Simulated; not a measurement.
The reference is ZrO2 in the fluorite structure (space group Fm-3m, No. 225; a = 5.089 Å).

The values are results of r2SCAN (PAW; 500 eV plane waves; without spin-orbit coupling), earlier PAW set, not measurements.

Base values:

```
Property      Result
--------  ----------
Density   6.21 g/cm³
```

Now apply this change: a hydrostatic pressure of 30 GPa.

**Question.** What happens to the hole mass?

**Answer.** The hole mass (at X) falls from 3.6 mₑ to 2.8 mₑ across k, and only slightly along k, from 0.29 mₑ to 0.28 mₑ.

**Question.** Estimate the effect on the density.

**Answer.** The density increases by 0.62 g/cm³, from 6.21 g/cm³ to 6.83 g/cm³.

The levels and masses belong to the bands next to the band gap. Load acts through the strain it causes; cell and atoms are relaxed under it. Masses are band curvatures over ±0.01 Å⁻¹ around the edge. Along k means along the line from Γ to the band edge. Whether these cells are dynamically stable was not tested. Competing high-pressure phases were not computed. This is not the structure that ZrO2 has at room temperature and ambient pressure.
